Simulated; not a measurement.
# By hand: energy of one form of B over another

We look at the energy of one form of B over another. The value is E(A) − E(B), in meV per atom.

A: B (Cmce), 4 atoms in the cell; this is a structure built by hand that this text hasn't matched to a measured one.
```
CELL_PARAMETERS angstrom
     -2.93717     0.00000     0.00000
      1.46858    -2.66236     0.00000
      0.00000     0.00000     3.26430
ATOMIC_POSITIONS crystal
  B  0.84409 0.68818 0.09011
  B  0.65591 0.31182 0.59011
  B  0.34409 0.68818 0.40989
  B  0.15591 0.31182 0.90989
```

B: B (R-3m), 12 atoms in the cell.
```
CELL_PARAMETERS angstrom
     -2.44932     4.24234     0.00000
     -4.89863     0.00000     0.00000
     -2.44932     1.41411     4.18209
ATOMIC_POSITIONS crystal
  B  0.65407 0.01028 0.32537
  B  0.34593 0.98972 0.67463
  B  0.01028 0.01028 0.32537
  B  0.98972 0.98972 0.67463
  B  0.01028 0.65407 0.32537
  B  0.98972 0.34593 0.67463
  B  0.63062 0.22103 0.92732
  B  0.36938 0.77897 0.07268
  B  0.22103 0.22103 0.92732
  B  0.77897 0.77897 0.07268
  B  0.22103 0.63062 0.92732
  B  0.77897 0.36938 0.07268
```

Method: PAW, neutral cells at 0 K with nuclei at rest, on structures from PBE. The program runs with its default PAW set. Other levels take these structures. The lattices are those relaxed with PBE, so at other levels the solids can be strained, which adds to the spread. A dispersion term (D3(BJ), or D4 for r2SCAN) was computed beside these levels and is taken off wherever the name lacks it. No phonons were computed, so the higher form may be unstable once its symmetry is let go.

Total energies of the cells in eV, at zero smearing width. They compare only within one column; the weights balance every element.

```json
[
 {"cell": "A: B (Cmce)", "atoms": "4", "weight": "+3", "r2SCAN": "-624.99604", "RPBE": "-626.90539"},
 {"cell": "B: B (R-3m)", "atoms": "12", "weight": "−1", "r2SCAN": "-1878.64446", "RPBE": "-1884.05649"}
]
```

r2SCAN: 3 × (-624.99604) − (-1878.64446) = 3.656 eV; dividing by 12 atoms gives 305 meV/atom.

RPBE: 3 × (-626.90539) − (-1884.05649) = 3.340 eV; dividing by 12 atoms gives 278 meV/atom.

What follows from the r2SCAN value: Against the thermal energy at 300 K, k_BT = 25.9 meV, the difference of 304.7 meV per atom is 12 k_BT. To turn the order at 1000 K, where k_BT = 86.2 meV, the higher one would need 3.5 k_B per atom more entropy.
